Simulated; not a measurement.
**Sn, element substitutions**

Take Sn (space group I4_1/amd, No. 141; a = 5.947 Å, c = 3.212 Å) as the base.

Each row replaces one element on all its sites; cell and atoms are relaxed.

All numbers come from PBE/PAW, no spin-orbit coupling.

```csv
variant,space group,density
base,I4_1/amd (No. 141),6.94 g/cm³
Sn → Ni,I4_1/amd (No. 141),8.11 g/cm³
Sn → H,Fd-3m (No. 227),0.49 g/cm³
Sn → C,Fd-3m (No. 227),3.50 g/cm³
Sn → Cd,I4_1/amd (No. 141),7.23 g/cm³
```

Other magnetic orders, which the real material may have, were not ruled out. No phonon test of stability was made. As relaxed here, Ni, H and Cd are hypothetical phases, not in the database extracts checked.
